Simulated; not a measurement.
Functionals compared on a constructed model of the (0001) surface of hcp Mg, a pseudomorphic layer of Mn in the host's stacking (bottom of the slab: a bare face, its two planes held), in the program (plane waves, PAW). The structure was relaxed with PBE; the other rows are single points on it. Cutoff 420 eV.

Slab: 7 atoms, 15.2 Å thick at the start; k 13x13x1, smearing 0.1 eV, dipole-corrected; 2 atoms held, the rest relaxed; held to the start's symmetry, so lower structures may exist; spin-polarised, ending with about 4.2 μB a cell; orders that need a larger cell were not tried, no spin-orbit, no U. It is one candidate, not shown to be the stable structure of the face. These notes are the PBE run's.

```tsv
functional	work function of the top face (eV)	magnetic moment of the cell (μB)	rough cost of the single point
PBE	3.80	4.19	–
RPBE	?	4.21	around 80 core-seconds (rough)
```

### Question
Some entries are withheld; supply them.

### Answer

- RPBE, work function of the top face (eV): 3.67

The program is an electronic-structure code.
